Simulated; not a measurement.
Consider the following.

```yaml
crystal:
  lattice:
    - [0.00000, 2.24108, 2.24108]
    - [2.13262, 0.00000, 2.24108]
    - [2.13262, 2.24108, 0.00000]
  atoms:
    - { symbol: C, position: [0.00000, 0.00000, 0.00000] }
    - { symbol: Nb, position: [0.50000, 0.50000, 0.50000] }
```

No spin polarisation.

All numbers come from r2SCAN, PAW, 500 eV (no spin-orbit coupling). k-mesh 22×22×22 (Γ-centred); smearing 0.1 eV (Fermi–Dirac).

Q: What stress (xx, yy, zz, yz, xz, xy; compression positive) does the calculation give?

A: (42.6, 7.0, 7.0, 0.0, 0.0, 0.0) GPa.

Q: Predict the band gap.

A: Zero.

The cells carry an imposed strain or load. No phonon test of stability was made. The final runs are not spin-polarised. The cell was made from NbC in the rock salt structure (space group Fm-3m, No. 225) by this change: uniaxial strain ε_xx = −4.84 %.
